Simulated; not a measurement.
Symmetric slabs, relaxed from ideal cuts in 1x1 cells, of II-VI compounds: surface energy (J/m²) by functional, in the program (plane waves, PAW). All structures are PBE's; the other columns are single points with references at the same level. No spin-orbit coupling, Hubbard U or dispersion. HSE06 ran on coarser k-meshes, so part of its shift is the mesh's. A star marks a polymorph or high-symmetry phase that is not the 0 K ground state; wurtzite and zinc-blende CdSe are nearly degenerate, and neither is starred.

```tsv
system	PBE	LDA	PBEsol	RPBE	r2SCAN	HSE06
wurtzite CdSe (11-20) (cut with 2 Cd + 2 Se on top), ideal cut with outer spacing 2.19 Å	0.23	0.37	0.29	0.15	0.32	–
wurtzite ZnO (11-20) (cut with 2 O + 2 Zn on top), ideal cut with outer spacing 1.64 Å	0.88	1.13	0.99	0.73	1.11	0.99
wurtzite CdS (10-10) (cut with Cd + S on top), ideal cut with outer spacing 1.21 Å	0.32	0.45	0.38	0.25	0.42	0.35
zinc-blende ZnSe (110) (cut with Se + Zn on top), ideal cut with outer spacing 2.03 Å	0.31	0.50	0.41	(withheld)	0.42	0.36
zinc-blende CdSe (110) (cut with Cd + Se on top), ideal cut with outer spacing 2.19 Å	0.27	0.41	0.33	(withheld)	0.36	0.30
zinc-blende CdTe (110) (cut with Cd + Te on top), ideal cut with outer spacing 2.34 Å	0.20	0.33	0.26	0.12	0.27	0.18
wurtzite ZnO (10-10) (cut with O + Zn on top), ideal cut with outer spacing 0.95 Å	0.84	1.04	0.93	0.72	1.04	0.94
zinc-blende MgTe* (110) (cut with Mg + Te on top), ideal cut with outer spacing 2.30 Å	0.31	0.41	0.36	0.25	0.38	0.34
wurtzite CdSe (10-10) (cut with Cd + Se on top), ideal cut with outer spacing 1.27 Å	0.24	0.37	(withheld)	0.17	0.32	0.26
zinc-blende CdS* (110) (cut with Cd + S on top), ideal cut with outer spacing 2.10 Å	0.35	0.50	0.42	0.27	0.46	0.40
wurtzite ZnS* (10-10) (cut with S + Zn on top), ideal cut with outer spacing 1.11 Å	0.38	0.56	0.47	0.27	0.49	0.43
zinc-blende HgTe (110) (cut with Hg + Te on top), ideal cut with outer spacing 2.35 Å	0.11	0.26	0.18	0.03	(withheld)	–
```

### Question
Fill in the missing entries.

### Answer

- zinc-blende ZnSe (110) (cut with Se + Zn on top), ideal cut with outer spacing 2.03 Å, RPBE: 0.21
- zinc-blende CdSe (110) (cut with Cd + Se on top), ideal cut with outer spacing 2.19 Å, RPBE: 0.18
- wurtzite CdSe (10-10) (cut with Cd + Se on top), ideal cut with outer spacing 1.27 Å, PBEsol: 0.30
- zinc-blende HgTe (110) (cut with Hg + Te on top), ideal cut with outer spacing 2.35 Å, r2SCAN: 0.15

The rows are a random draw from the class, without slabs that broke up, higher cuts of a face and adsorbates that left their site. Mean shift from PBE over these rows: LDA 0.16 J/m² (from 0.10 to 0.25, 12 rows); PBEsol 0.07 J/m² (from 0.05 to 0.11, 12 rows); RPBE -0.09 J/m² (from -0.15 to -0.06, 12 rows); r2SCAN 0.11 J/m² (from 0.04 to 0.23, 12 rows); HSE06 0.04 J/m² (from -0.02 to 0.11, 10 rows).

The program is a first-principles code.
